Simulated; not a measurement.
MgO under load (space group Fm-3m), r2SCAN, rigid bands. Condition of this run: hydrostatic pressure 10 GPa (the target of the relaxation). Band gap 6.25 eV, N_c = 5.93e18 cm⁻³ and N_v = 2.66e20 cm⁻³ at 300 K, conductivity masses of 0.390 mₑ (electrons) and 2.19 mₑ (holes). Take k_BT = 0.02585 eV.

A film of it is 5 nm thick. Estimate the confinement energies in an infinite well.

ħ²π²/(2m t²) = 0.376 eV·nm²/(m/mₑ × t²) gives 38.6 meV for electrons and 6.87 meV for holes, so the gap would widen to about 6.30 eV. Finite barriers and nonparabolic bands lower this, and with several valleys or bands the heaviest mass along the normal sets the lowest level, not this average.

What thermal injection velocity √(2k_BT/πm) limits a ballistic channel?

8.62e6 cm/s for electrons and 3.64e6 cm/s for holes, a ratio of √(m_h/m_e) = 2.37, for dilute carriers.

Find the intrinsic carrier density and the intrinsic Fermi level.

n_i = √(N_c N_v) exp(−E_g/2k_BT) = 3.97e19 × exp(−120.88) = 1.3e-33 cm⁻³. The level lies (k_BT/2) ln(N_v/N_c) = 49 meV from mid-gap (positive towards the conduction band). Each 0.1 eV added to the gap lowers n_i by a factor of 6.9.

Rigid bands with the computed gap; masses take one relaxation time for all states. Spin-orbit coupling is left out.
